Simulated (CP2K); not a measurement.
CP2K run on Se (P3_121, 3 atoms in the cell): zone-centre phonon calculation.

Method: CP2K 2026.2 with PBE, GPW, DZVP-MOLOPT-SR-GTH basis, GTH-PBE potentials (GTH_POTENTIALS).

```
Se
1.0
    4.48815     0.00000     0.00000
   -2.24408     3.88685     0.00000
    0.00000     0.00000     4.96038
Se
3
Direct
  0.21789   0.00000   0.33333
  0.00000   0.21789   0.66667
  0.78211   0.78211   0.00000
```

Reference input (self-consistent single point, DFT PBE, GPW, DZVP-MOLOPT-SR-GTH basis, GTH-PBE potentials (GTH_POTENTIALS)): CUTOFF = 400 Ry; REL_CUTOFF = 60 Ry; SMEAR/METHOD = FERMI_DIRAC; ELECTRONIC_TEMPERATURE = 232.09 K; KPOINTS/SCHEME = MONKHORST-PACK 5 5 4; GAMMA_CENTERED = T; XC_FUNCTIONAL = PBE; Se/BASIS_SET = DZVP-MOLOPT-SR-GTH; Se/POTENTIAL = GTH-PBE-q6; METHOD = GPW; EPS_DEFAULT = 1e-10; NGRIDS = 4. This run's input differs from it in these lines:

```diff
@@ -2,3 +2,3 @@
   PROJECT bulk
-  RUN_TYPE ENERGY_FORCE
+  RUN_TYPE VIBRATIONAL_ANALYSIS
   PRINT_LEVEL MEDIUM
@@ -7,3 +7,2 @@
   METHOD Quickstep
-  STRESS_TENSOR ANALYTICAL
   &DFT
@@ -14,2 +13,3 @@
       EPS_DEFAULT 1E-10
+      EXTRAPOLATION USE_GUESS
     &END QS
@@ -22,3 +22,3 @@
       SCF_GUESS ATOMIC
-      EPS_SCF 1E-7
+      EPS_SCF 1E-8
       MAX_SCF 100
@@ -48,12 +48,2 @@
     &PRINT
-      &MO
-        EIGENVALUES T
-        OCCUPATION_NUMBERS T
-        NDIGITS 8
-        FILENAME mo
-        &EACH
-          QS_SCF 0
-        &END EACH
-        ADD_LAST NUMERIC
-      &END MO
       &MULLIKEN ON
@@ -82,6 +72,13 @@
     &END FORCES
-    &STRESS_TENSOR ON
-    &END STRESS_TENSOR
   &END PRINT
 &END FORCE_EVAL
+&VIBRATIONAL_ANALYSIS
+  DX 0.01
+  FULLY_PERIODIC T
+  NPROC_REP 1
+  &PRINT
+    &PROGRAM_RUN_INFO ON
+    &END PROGRAM_RUN_INFO
+  &END PRINT
+&END VIBRATIONAL_ANALYSIS
```

Output (repeated stretches shortened):

```
 GLOBAL| Method name                                                        CP2K
 GLOBAL| Project name                                                       bulk
 GLOBAL| Run type                                           VIBRATIONAL_ANALYSIS

 CELL| Volume [angstrom^3]:                                            86.532760
   [... lines left out ...]
     1 Se  -5.054962E-01  6.154317E-02 -2.714601E-01  5.772613E-01
     2 Se  -2.082645E-02 -2.712554E-01 -6.133041E-02  7.963379E-05
     3 Se   1.619214E-02 -6.978977E-01 -1.577902E-01  2.029630E-04
     4 Se   2.347370E-01 -2.656996E-01  8.258224E-02 -2.885514E-01
     5 Se   4.481950E-01  8.271270E-02  2.654849E-01  5.000433E-01
     6 Se   3.322616E-01  4.855999E-01 -5.254940E-01 -3.047878E-04
     7 Se   2.708102E-01  2.041697E-01  1.888191E-01 -2.886883E-01
     8 Se  -4.273641E-01  1.885998E-01 -2.041427E-01 -5.001231E-01
     9 Se  -3.484559E-01  2.123010E-01  6.832842E-01  1.006544E-04

 VIB| Frequencies after removal of the rotations and translations

 VIB| Internal  Low frequencies ---
 VIB|  1.3624050E-01  3.4605659E-01  3.4608609E-01  1.3074360E+00  1.3074619E+00
 VIB|  1.3354101E+00

 VIB|                        NORMAL MODES - CARTESIAN DISPLACEMENTS
 VIB|
 VIB|                         1                    2                    3
 VIB|Frequency (cm^-1)  8.1009778458E+01    1.2910940865E+02    1.2911491137E+02
 VIB|Red.Masses (a.u.)  7.8960000000E+01    7.8960000000E+01    7.8960000000E+01
 VIB|Frc consts (a.u.)  1.9609813960E-02    4.9809750745E-02    4.9813996677E-02
  ATOM  EL               X     Y     Z       X     Y     Z       X     Y     Z
     1  Se              0.00 -0.58  0.00   -0.02  0.51 -0.39   -0.51 -0.02  0.02
     2  Se              0.50  0.29 -0.00    0.45 -0.23  0.21    0.23  0.45  0.33
     3  Se             -0.50  0.29 -0.00   -0.43 -0.27  0.18    0.27 -0.43 -0.35

 VIB|                         4                    5                    6
 VIB|Frequency (cm^-1)  2.5095424351E+02    2.5095673254E+02    2.5362475961E+02
 VIB|Red.Masses (a.u.)  7.8960000000E+01    7.8960000000E+01    7.8960000000E+01
 VIB|Frc consts (a.u.)  1.8818615638E-01    1.8818988936E-01    1.9221261240E-01
  ATOM  EL               X     Y     Z       X     Y     Z       X     Y     Z
     1  Se             -0.06  0.27  0.70    0.27  0.06  0.16   -0.58 -0.00 -0.00
     2  Se              0.27 -0.08 -0.49   -0.08 -0.27  0.53    0.29 -0.50  0.00
     3  Se             -0.20 -0.19 -0.21   -0.19  0.20 -0.68    0.29  0.50 -0.00
```

The first self-consistent cycle, at the undisplaced geometry, converged in 15 iterations.

Summary of the result:
| Quantity | Value |
|---|---|
| Zone-centre frequencies (cm⁻¹; negative means imaginary) | 81, 129, 129, 251, 251, 254 |

The starting cell comes from a database of computed structures (which also holds hypothetical and non-ambient phases and stackings), without a prior relaxation at this level. Its lattice was rescaled by a random factor within 2.5 % of one. Forces of about 0.62 eV/Å remain on the atoms, so these frequencies are curvatures at a strained, non-stationary geometry and not the phonons of relaxed selenium. Values carry the incompleteness of an atom-centred basis.

Cost on one core of a shared machine: roughly 2 min.
